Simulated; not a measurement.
The parent structure is AlFe in the CsCl type structure (space group Pm-3m, No. 221; a = 2.876 Å; ferromagnetic; relaxed with 0.1 eV smearing). Axes: x, y, z lie along the cube axes.

Method: PBE, PAW, 420 eV (no spin-orbit coupling).

Now apply this change: strain tensor (xx, yy, zz, yz, xz, xy) = (+1.33, +1.52, +0.53, +0.59, +1.27, −0.49) %, atoms relaxed at fixed cell.

**Question.** What happens to the stress?

**Answer.** The stress (xx, yy, zz, yz, xz, xy; compression positive) is (-5.5, -5.6, -4.7, -1.5, -3.2, 1.3) GPa.

Other magnetic orders, which the real material may have, were not ruled out. Stability against distortions was not tested.
